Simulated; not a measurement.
# cubic HfO2 (1 1 1) on zinc-blende InAs (0 0 1) (film strained to the substrate, started from cuts of the bulks and a machine-learned relaxation; relaxed without spin polarisation; slabs As18In15 and Hf20O40, which can lie off the formulas)

A periodic stack without vacuum, cubic HfO2 (1 1 1) on zinc-blende InAs (0 0 1) (film strained to the substrate, started from cuts of the bulks and a machine-learned relaxation; relaxed without spin polarisation, where it has no gap by band count; slabs As18In15 and Hf20O40, which can lie off the formulas): substrate slab As18In15, film Hf20O40, surface cells [[0, -1], [3, 1]] and [[1, -2], [3, -1]], film strained by -0.9 and +3.0 %, outermost planes As/As and O/O as cut, which need not be the usual terminations and can put a slab off its formula.

The start was prepared with a machine-learned potential, and the result is one local minimum, with the in-plane cell held and forces under 0.04 eV/Å; the film can end far from its bulk form.

Calculation: PBE (plane waves to 420 eV, PAW). No spin–orbit coupling; PBE gaps are too small against experiment. Its k-point mesh 4×3×1, Fermi–Dirac width 0.05 eV.

- interface area = 57.4 Å²
- period = 29.88 Å
- heights between the nearest atoms of the two slabs at the two interfaces = 1.20 and 1.45 Å
- As–Hf contacts across the interfaces within 1.22 times the sum of covalent radii = 7, mean 3.20 Å
- As–O contacts across the interfaces within 1.22 times the sum of covalent radii = 2, mean 1.83 Å
- spin-polarised check at this geometry = keeps a moment of 0.93 μB per cell, energy -0.12 eV, and opens a gap of 0.18 eV by band count on the mesh, so the metallic state without spin is not the ground state

```
Hf20In15As18O40
1.0
    6.18394     0.00122    -0.15297
    3.09458     9.27731     0.10886
    2.10792     3.42570    29.90933
As In Hf O
18 15 20 40
Direct
  0.68095   0.06715   0.13519
  0.03132   0.39245   0.13986
  0.33286   0.73083   0.14310
  0.15741   0.06932   0.03385
  0.58886   0.52436   0.04609
  0.76820   0.72112   0.03804
  0.67754   0.96970   0.34556
  0.02260   0.30611   0.34683
  0.34650   0.63721   0.34644
  0.17722   0.01932   0.24267
  0.52155   0.34717   0.24320
  0.84203   0.68342   0.24279
  0.53061   0.96034   0.54004
  0.16130   0.15069   0.55145
  0.36336   0.53092   0.55960
  0.16987   0.92276   0.44745
  0.52610   0.26546   0.44836
  0.84933   0.59035   0.45382
  0.99644   0.88022   0.19172
  0.35986   0.20174   0.19121
  0.68361   0.53613   0.19020
  0.49363   0.91742   0.08782
  0.88523   0.24922   0.08403
  0.15194   0.60456   0.08752
  0.00333   0.77638   0.39745
  0.35371   0.11361   0.39922
  0.69003   0.45498   0.39766
  0.50569   0.82727   0.29408
  0.85157   0.16113   0.29630
  0.18429   0.49464   0.29345
  0.47988   0.72395   0.50198
  0.86460   0.08347   0.50134
  0.20268   0.40144   0.50423
  0.38887   0.74995   0.63801
  0.79577   0.94388   0.64758
  0.14044   0.16465   0.65037
  0.57538   0.37810   0.64353
  0.00878   0.55111   0.64282
  0.87386   0.29774   0.74490
  0.26475   0.50923   0.74700
  0.67156   0.69192   0.74566
  0.12179   0.91980   0.74507
  0.52974   0.08527   0.73574
  0.39199   0.83237   0.84811
  0.78019   0.05511   0.83739
  0.20897   0.25274   0.84262
  0.61774   0.43003   0.84340
  0.96755   0.63987   0.84684
  0.88795   0.40082   0.94262
  0.28220   0.60988   0.94347
  0.75831   0.84032   0.93542
  0.18554   0.98884   0.93800
  0.47475   0.23540   0.94440
  0.80862   0.16512   0.62977
  0.24990   0.35025   0.63409
  0.69626   0.56560   0.62057
  0.03123   0.75846   0.62587
  0.56817   0.89093   0.59985
  0.15414   0.94030   0.66284
  0.48353   0.07662   0.66726
  0.89061   0.34010   0.67660
  0.35574   0.55676   0.67257
  0.61368   0.77218   0.67951
  0.31533   0.71130   0.74059
  0.82243   0.91357   0.71637
  0.17212   0.12272   0.72338
  0.51539   0.30546   0.71649
  0.96624   0.55579   0.70942
  0.63701   0.47834   0.76597
  0.96420   0.66768   0.77997
  0.47263   0.89168   0.76999
  0.82894   0.09840   0.76401
  0.12560   0.34364   0.77428
  0.87118   0.24383   0.82673
  0.29454   0.47188   0.82211
  0.62062   0.64427   0.82873
  0.08306   0.90084   0.81351
  0.47275   0.12846   0.80495
  0.25938   0.03351   0.87000
  0.51663   0.23589   0.87610
  0.94903   0.43537   0.86953
  0.22186   0.68917   0.87635
  0.72700   0.85076   0.86037
  0.44373   0.79522   0.92224
  0.87843   0.00674   0.90548
  0.13452   0.21717   0.92366
  0.55780   0.45766   0.90970
  0.91447   0.62311   0.92582
  0.57825   0.53183   0.98540
  0.07828   0.80209   0.96629
  0.50327   0.01401   0.95735
  0.75300   0.24178   0.97159
  0.21896   0.40844   0.96601
```
